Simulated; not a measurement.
Base system: FeS2 (space group Pa-3, No. 205; non-magnetic).

```
CELL_PARAMETERS angstrom
      5.40399     0.00000     0.00000
      0.00000     5.40399     0.00000
      0.00000     0.00000     5.40399
ATOMIC_POSITIONS crystal
  Fe 0.00000 0.00000 0.00000
  Fe 0.50000 0.50000 0.00000
  Fe 0.00000 0.50000 0.50000
  Fe 0.50000 0.00000 0.50000
  S  0.38502 0.38502 0.38502
  S  0.88502 0.11498 0.61498
  S  0.61498 0.88502 0.11498
  S  0.11498 0.61498 0.88502
  S  0.61498 0.61498 0.61498
  S  0.11498 0.88502 0.38502
  S  0.38502 0.11498 0.88502
  S  0.88502 0.38502 0.11498
```

The values are results of r2SCAN, scalar-relativistic without spin-orbit coupling, earlier PAW set, not measurements.

One change was made to it. Results:

```
quantity                             base       after
-----------------------------  ----------  ----------
density                        5.05 g/cm³  5.31 g/cm³
shortest interatomic distance     2.152 Å     2.130 Å
```

**Question.** Which change produced these results?
A) pressure 22.5 GPa
B) pressure 9 GPa
C) pressure 4.5 GPa

**Answer.** B, pressure 9 GPa. For comparison, the density in the other runs: pressure 4.5 GPa gives 5.19 g/cm³; pressure 22.5 GPa gives 5.64 g/cm³.

Load acts through the strain it causes; cell and atoms are relaxed under it. Stability against distortions was not tested. Competing high-pressure phases were not computed. Seeded moments were not kept for the base. All final runs are without spin polarisation.
